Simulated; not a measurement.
Here is the system:

A slab with vacuum along the third vector:

```xyz
62
Lattice="2.5255 0.0000 0.0000 0.0000 11.8455 0.0000 0.0000 0.0000 27.5000" Properties=species:S:1:pos:R:3 pbc="T T T"
C      1.2627    10.0258     8.0383
C      1.2627     6.4488     8.2131
C      0.0000     7.0910     8.5230
C      0.0000     4.3263     7.8223
C      1.2627     5.0260     7.8129
C      1.2627     2.2959     8.5575
C      0.0000     2.9255     8.2610
C      0.0000     0.2082     9.1953
C      1.2627     1.0059     9.3544
C      1.2627     9.9722     9.5413
C      0.0000    10.7639     9.9537
C      0.0000     7.7734     9.8920
C      1.2627     8.5874    10.2504
C      1.2627     5.6827    10.4693
C      0.0000     6.4495    10.7403
C      0.0000     3.5298    10.8418
C      1.2627     4.2913    10.9628
C      1.2627     1.3530    11.0270
C      0.0000     2.1570    11.3959
C      0.0000    11.0381    11.4725
C      1.2627     0.0100    11.8261
C      1.2627     8.8783    11.8166
C      0.0000     9.6859    12.2101
C      0.0000     6.7510    12.2650
C      1.2627     7.5526    12.6180
C      1.2627     4.5774    12.6388
C      0.0000     5.3876    12.9835
C      0.0000     2.4057    12.9803
C      1.2627     3.2119    13.3450
C      1.2627     0.2741    13.3696
C      0.0000     1.0780    13.7523
C      0.0000     9.9598    13.7477
C      1.2627    10.7638    14.1304
C      1.2627     7.8259    14.1550
C      0.0000     8.6321    14.5197
C      0.0000     5.6503    14.5165
C      1.2627     6.4604    14.8612
C      1.2627     3.4852    14.8820
C      0.0000     4.2869    15.2350
C      0.0000     1.3520    15.2899
C      1.2627     2.1595    15.6834
C      1.2627    11.0279    15.6739
C      0.0000    -0.0003    16.0275
C      0.0000     8.8808    16.1041
C      1.2627     9.6849    16.4730
C      1.2627     6.7465    16.5372
C      0.0000     7.5080    16.6582
C      0.0000     4.5884    16.7597
C      1.2627     5.3552    17.0307
C      1.2627     2.4505    17.2496
C      0.0000     3.2644    17.6080
C      0.0000     0.2739    17.5463
C      1.2627     1.0656    17.9587
C      1.2627    10.0319    18.1456
C      0.0000    10.8297    18.3047
C      0.0000     8.1124    19.2390
C      1.2627     8.7420    18.9425
C      1.2627     6.0118    19.6871
C      0.0000     6.7115    19.6777
C      0.0000     3.9468    18.9770
C      1.2627     4.5890    19.2869
C      1.2627     1.0121    19.4617
```

Slab: 62 atoms, 11.4 Å thick at the start; k 10x3x1, smearing 0.025 eV, dipole-corrected; single point; on the structure that PBE left under its start's symmetry; no spin (no spin-polarised run to compare, though such a face may carry moments), no spin-orbit, no U. The slab shows no gap on its mesh.

Question: Estimate the surface energy (mean of both faces) that r2SCAN, at the PBE geometry returns for this input.

Answer: 7.07 J/m²

Question: Estimate the ionisation potential (bulk valence edge below the top vacuum level) that r2SCAN, at the PBE geometry returns for this input.

Answer: 7.05 eV

Question: Estimate the work function of the top face that r2SCAN, at the PBE geometry returns for this input.

Answer: 5.86 eV
